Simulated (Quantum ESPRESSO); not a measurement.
**Several settings converged on CeO2 (I4mm, 3 atoms in the cell)**

```
CeO2
1.0
    1.90316    -1.90316     2.69148
    1.90316     1.90316     2.69148
   -1.90316    -1.90316     2.69148
Ce O
1 2
Cartesian
  0.03536  -0.03536   0.00000
  0.00000  -1.90316   1.34574
  0.00000  -5.70948   4.03721
```

Base method: PBE, SSSP 1.1.2 efficiency (PBE) pseudopotentials (plane waves; Quantum ESPRESSO).

Base settings: ecutwfc = 55 Ry; ecutrho = 440 Ry; occupations = smearing; smearing = fd; degauss = 0.000734986 Ry; potentials = {Ce: Ce.GGA-PBE-paw-v1.0.UPF, O: O.pbe-n-kjpaw_psl.0.1.UPF}; K_POINTS = automatic 4 4 4 0 0 0; conv_thr = 1e-09 Ry.

The count of work is k-points × plane waves × bands × iterations; it is no time. Core times come from one kind of shared machine, to one figure; runs under 30 s give none.

**The k-point mesh**

Only quantities that move along the ladder and can be compared are tabulated.

| K_POINTS | free energy less the last step's (meV/atom) | pressure (GPa) | largest difference of a force vector from the last step's (eV/Å) | gap on the mesh (eV) | count of work / last | core time / last (rough) |
|---|---|---|---|---|---|---|
| automatic 2 2 2 0 0 0 | 75.29 | 12.71 | 0.023 | 2.662 | 0.029 | 0.4 |
| automatic 4 4 4 0 0 0 | 0.13 | 9.46 | 0.000 | 2.008 | 0.084 | 0.3 |
| automatic 5 5 5 0 0 0 | -0.01 | 9.44 | 0.000 | 2.168 | 0.15 | 0.4 |
| automatic 7 7 7 0 0 0 | 0.00 | 9.44 | 0.000 | 2.031 | 0.52 | 0.8 |
| automatic 9 9 9 0 0 0 | -0.01 | 9.44 | 0.000 | 2.070 | 0.76 | 0.8 |
| automatic 10 10 10 0 0 0 | 0.00 | 9.45 | 0.000 | 2.027 | 1.0 | 1 |

Coarsest K_POINTS that holds the pressure within 0.05 GPa of the last step, with all finer ones: automatic 4 4 4 0 0 0, at 0.084 of the last step's count of work and about 0.3 of the last step's time; the step before is off by 3.3 GPa.

Coarsest K_POINTS that holds the free energy within 2 meV/atom of the last step, with all finer ones: automatic 4 4 4 0 0 0, at 0.084 of the last step's count of work and about 0.3 of the last step's time; the step before is off by 75 meV/atom.

Coarsest K_POINTS that holds the forces within 0.02 eV/Å of the last step, with all finer ones: automatic 4 4 4 0 0 0, at 0.084 of the last step's count of work and about 0.3 of the last step's time; the step before is off by 0.023 eV/Å.

The gap on the mesh jumps up and down from mesh to mesh; it is no smooth measure of convergence.

**The width of Fermi-Dirac smearing**

The mesh stays at the base's, so the ladder's end is converged at best in this setting alone.

Only quantities that move along the ladder and can be compared are tabulated.

| degauss | free energy less the last step's (meV/atom) | pressure (GPa) | largest difference of a force vector from the last step's (eV/Å) | core time / last (rough) |
|---|---|---|---|---|
| 0.073499 Ry | -667.31 | 24.41 | 0.119 | 1 |
| 0.036749 Ry | -99.37 | 14.01 | 0.041 | 2 |
| 0.0147 Ry | -1.15 | 9.59 | 0.002 | 1 |
| 0.00147 Ry | 0.00 | 9.46 | 0.000 | 1 |

Widest degauss that holds the forces within 0.005 eV/Å of the last step, with all finer ones: 0.0147 Ry; the step before is off by 0.041 eV/Å.

Widest degauss that holds the free energy within 5 meV/atom of the last step, with all finer ones: 0.0147 Ry; the step before is off by 99 meV/atom.

Widest degauss that holds the pressure within 1 GPa of the last step, with all finer ones: 0.0147 Ry; the step before is off by 4.6 GPa.

On the base run: the starting cell has typed, rounded lattice constants, without a prior relaxation at this level. Its lattice was rescaled by up to half a per cent. One atom was moved a little off its site on purpose. Spin-orbit coupling is off. The f electrons are in the valence without U or exact exchange, which can misplace them near the Fermi level. Spin-orbit terms, which matter for f shells, are left out. In the base run, with a pressure of about 9 GPa the cell is away from its equilibrium volume at this level.
